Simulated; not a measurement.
The work function (top / bottom face where they differ) in a series of structures.

Cell A: a (0001) slab of the MAX phase Ti2AlC with Al on both faces, composition Ti6Al4C3, no Ti substrate, 13 atoms, hexagonal cell of 2.94 Å (7.5 Å²), symmetry P-3m1, 21.0 Å thick under 15 Å of vacuum, in-plane vectors held at those of hcp Ti, which compresses the slab; planes from bottom to top: Al | Ti | C | Ti | Al | Ti | C | Ti | Al | Ti | C | Ti | Al; spin state with PBE: run without spin, k-point mesh 17×17×1.
```
CELL_PARAMETERS angstrom
      2.93985     0.00000     0.00000
     -1.46993     2.54599     0.00000
      0.00000     0.00000    36.37788
ATOMIC_POSITIONS crystal
  Ti 0.66667 0.33333 0.46738
  Ti 0.66667 0.33333 0.33965
  Ti 0.33333 0.66667 0.27428
  Al 0.33333 0.66667 0.40357
  Al 0.66667 0.33333 0.21119
  C  0.00000 0.00000 0.30715
  Ti 0.33333 0.66667 0.53262
  Ti 0.66667 0.33333 0.72572
  Ti 0.33333 0.66667 0.66035
  Al 0.33333 0.66667 0.78881
  Al 0.66667 0.33333 0.59643
  C  0.00000 0.00000 0.50000
  C  0.00000 0.00000 0.69285
```

Cell B: a (0001) slab of the MAX phase Ti2AlC with Ti on both faces, composition Ti8Al3C4, no Ti substrate, 15 atoms, hexagonal cell of 2.94 Å (7.5 Å²), symmetry P-6m2, 23.4 Å thick under 15 Å of vacuum, in-plane vectors held at those of hcp Ti, which compresses the slab; planes from bottom to top: Ti | C | Ti | Al | Ti | C | Ti | Al | Ti | C | Ti | Al | Ti | C | Ti; spin state with PBE: run without spin, k-point mesh 17×17×1.
```
CELL_PARAMETERS angstrom
      2.93985     0.00000     0.00000
     -1.46993     2.54599     0.00000
      0.00000     0.00000    38.66048
ATOMIC_POSITIONS crystal
  Ti 0.66667 0.33333 0.37852
  Ti 0.66667 0.33333 0.25837
  Ti 0.33333 0.66667 0.19694
  Al 0.33333 0.66667 0.31843
  C  0.00000 0.00000 0.22741
  Ti 0.33333 0.66667 0.43988
  Ti 0.66667 0.33333 0.74163
  Ti 0.66667 0.33333 0.62148
  Ti 0.33333 0.66667 0.56012
  Al 0.33333 0.66667 0.68157
  Al 0.66667 0.33333 0.50000
  C  0.00000 0.00000 0.40921
  C  0.00000 0.00000 0.59079
  Ti 0.33333 0.66667 0.80306
  C  0.00000 0.00000 0.77259
```

Cell C: a (0001) slab of the MAX phase Ti2AlC with C on both faces, composition Ti6Al3C4, no Ti substrate, 13 atoms, hexagonal cell of 2.94 Å (7.5 Å²), symmetry P-6m2, 20.6 Å thick under 16 Å of vacuum, in-plane vectors held at those of hcp Ti, which compresses the slab; planes from bottom to top: C | Ti | Al | Ti | C | Ti | Al | Ti | C | Ti | Al | Ti | C; spin state with PBE: run without spin, k-point mesh 17×17×1.
```yaml
crystal:
  lattice:
    - [2.93985, 0.00000, 0.00000]
    - [-1.46993, 2.54599, 0.00000]
    - [0.00000, 0.00000, 36.37788]
  atoms:
    - { symbol: Ti, position: [0.33333, 0.66667, 0.23980] }
    - { symbol: Ti, position: [0.66667, 0.33333, 0.56388] }
    - { symbol: Ti, position: [0.66667, 0.33333, 0.43612] }
    - { symbol: Ti, position: [0.33333, 0.66667, 0.37089] }
    - { symbol: Al, position: [0.33333, 0.66667, 0.50000] }
    - { symbol: Al, position: [0.66667, 0.33333, 0.30722] }
    - { symbol: C, position: [0.00000, 0.00000, 0.21740] }
    - { symbol: C, position: [0.00000, 0.00000, 0.40361] }
    - { symbol: Ti, position: [0.33333, 0.66667, 0.62911] }
    - { symbol: Ti, position: [0.33333, 0.66667, 0.76020] }
    - { symbol: Al, position: [0.66667, 0.33333, 0.69278] }
    - { symbol: C, position: [0.00000, 0.00000, 0.59639] }
    - { symbol: C, position: [0.00000, 0.00000, 0.78260] }
```

Computed with an electronic-structure code (plane waves, PAW), the program's default PAW set, cutoff 420 eV, 500 eV for r2SCAN. The structures are at rest with PBE, within the held lattices; other levels are single points on them. Neutral cells; Fermi-Dirac smearing of at most 0.10 eV in the solids, energies taken to zero width. The lattices are those relaxed with PBE or held as stated, so at other levels the solids can be strained, which adds to the spread. Cells are local rest points, mostly with their start's symmetry. Values are for these cell sizes. A dispersion term ran beside these levels; it doesn't touch the electrons. Vacuum level less Fermi level; the slabs are metallic.

Task: What does r2SCAN give for the work function (top / bottom face where they differ) of each cell (eV)?

Result: 
```json
[
 {"system": "A", "r2SCAN": "4.20"},
 {"system": "B", "r2SCAN": "4.64"},
 {"system": "C", "r2SCAN": "6.55"}
]
```

With r2SCAN the top face's value is lowest for A and highest for C.

Task: And at the other levels?

Result: 
```
cell   PBE
----  ----
A     4.19
B     4.51
C     6.40
```

With PBE the top face's value is lowest for A and highest for C.

The program is a first-principles code.
